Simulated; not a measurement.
**Short convergence ladders for a (100) slab of ZrB2 (cut from a parent of space group no. 191; 9 atoms in the cell)**

```
CELL_PARAMETERS angstrom
      3.18585     0.00000     0.00000
      0.00000     3.54765     0.00000
      0.00000     0.00000    21.35739
ATOMIC_POSITIONS crystal
  Zr 0.25000 0.00000 0.37082
  B  0.75000 0.50000 0.32776
  B  0.75000 0.50000 0.41388
  Zr 0.75000 0.00000 0.50000
  B  0.25000 0.50000 0.45694
  B  0.25000 0.50000 0.54306
  Zr 0.25000 0.00000 0.62918
  B  0.75000 0.50000 0.58613
  B  0.75000 0.50000 0.67224
```

Base method: PBE (plane waves, PAW).

Base settings: basis.ecutwfc = 30.9 Ry; kpoints.mp_grid.grid = 9 9 1; hamiltonian.xc = pbe; hamiltonian.pseudopotentials = {kind: paw} (the program's default PAW files); scf.occupations.method = fermi_dirac; scf.occupations.width = 0.0073 Ry.

The count of work is k-points × plane waves × bands × iterations; it is no time. Core times come from one kind of shared machine, to one figure; runs under 30 s give none.

**The vacuum**

The mesh stays at the base's, so the ladder's end is converged at best in this setting alone.

Only quantities that move along the ladder and can be compared are tabulated.

```tsv
vacuum between outermost atoms (Å)	free energy less the last step's (meV/atom)	largest difference of a force vector from the last step's (eV/Å)	count of work / last
3.0	-17.05	0.566	0.28
4.0	-4.48	0.083	0.31
5.0	-1.58	0.015	0.33
6.0	-0.54	0.006	0.31
7.0	-0.17	0.002	0.33
8.0	-0.05	0.001	0.35
10.0	0.00	0.000	0.47
12.0	0.00	0.000	0.52
14.0	0.01	0.000	0.57
17.0	0.01	0.000	0.65
20.0	0.00	0.000	0.73
25.0	0.01	0.000	0.87
30.0	0.00	0.000	1.0
```

Smallest vacuum between outermost atoms (Å) that holds the forces within 0.005 eV/Å of the last step, with all finer ones: 7.0, at 0.33 of the last step's count of work; the step before is off by 0.006 eV/Å.

Smallest vacuum between outermost atoms (Å) that holds the free energy within 2 meV/atom of the last step, with all finer ones: 5.0, at 0.33 of the last step's count of work; the step before is off by 4.5 meV/atom.

**The depth of the slab**

On the (100) slab of ZrB2 (cut from a parent of space group no. 191; 3 atoms in the cell), and deeper slabs.

Surface energy = (E_slab − N e_bulk)/2A, with e_bulk from the bulk crystal on its finest mesh (560 k-points); errors per atom of slab and bulk, whose meshes differ, grow with N.

The mesh stays at the base's, so the ladder's end is converged at best in this setting alone.

Only quantities that move along the ladder and can be compared are tabulated.

| atoms | unrelaxed surface energy (J/m²) | count of work / last | core time / last (rough) |
|---|---|---|---|
| 3 | 4.258 | 0.032 | – |
| 6 | 4.493 | 0.080 | – |
| 9 | 4.416 | 0.14 | – |
| 12 | 4.403 | 0.21 | – |
| 15 | 4.395 | 0.29 | – |
| 18 | 4.390 | 0.44 | 0.4 |
| 21 | 4.385 | 0.56 | 0.7 |
| 24 | 4.387 | 0.69 | 0.6 |
| 30 | 4.387 | 1.0 | 1 |

Smallest size that holds the unrelaxed surface energy within 0.01 J/m² of the last step, with all finer ones: 15, at 0.29 of the last step's count of work; the step before is off by 0.016 J/m².

On the base run: the starting cell has typed, rounded lattice constants, without a prior relaxation at this level. The slab is cut from that crystal, and its faces are unrelaxed. Its lattice was rescaled by up to half a per cent. Spin polarisation is off, though cut faces can carry moments; the slab shows no gap. In the base run, forces exceed 1 eV/Å.

Keys are those of the program.
